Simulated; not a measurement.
## WS2: element substitutions

Consider WS2 in the 2H-MoS2 type structure (space group P6_3/mmc, No. 194; a = 3.1148 Å, c = 11.7731 Å; layered, stacked along the Cartesian z axis).

Each row replaces one element on all its sites; cell and atoms are relaxed.

Level of theory: PBEsol-D3(BJ) (PAW; 420 eV plane waves; spin-orbit coupling left out).

Question: Only one of these keeps a band gap. Which?
A. S → Se
B. W → Re
C. S → Pb

Answer: A, S → Se. Computed: S → Pb: zero; W → Re: zero; S → Se: 0.67 eV

With W present, leaving out spin-orbit coupling can change the band edges. Whether these cells are dynamically stable was not tested. As relaxed here, Pb2W and ReS2 are hypothetical phases, not in the database extracts checked. The final runs are not spin-polarised. Pb2W changed shape or symmetry markedly on relaxing and may have left the parent's structure type. Pb2W and ReS2 have a high density of states at the Fermi level and may be magnetic at this level.
